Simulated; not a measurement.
## PbTe: element substitutions

The parent structure is PbTe in the rock salt structure (space group Fm-3m, No. 225).

```
CELL_PARAMETERS angstrom
      0.00000     3.26735     3.26735
      3.26735     0.00000     3.26735
      3.26735     3.26735     0.00000
ATOMIC_POSITIONS crystal
  Te 0.00000 0.00000 0.00000
  Pb 0.50000 0.50000 0.50000
```

Each row replaces one element on all its sites; cell and atoms are relaxed.

Method: Kohn–Sham DFT with the r2SCAN functional, run with PAW and 500 eV plane waves, without spin-orbit coupling.

| variant | volume per atom |
|---|---|
| base | 34.88 Å³ |
| Te → Se | (withheld) |
| Te → Cd | (withheld) |
| Te → Ru | (withheld) |

Some entries are withheld; estimate them.


- Te → Se, volume per atom: 29.47 Å³
- Te → Cd, volume per atom: 28.85 Å³
- Te → Ru, volume per atom: 20.31 Å³

No phonon test of stability was made. As relaxed here, CdPb and RuPb are hypothetical phases, not in the database extracts checked. The final runs are not spin-polarised.
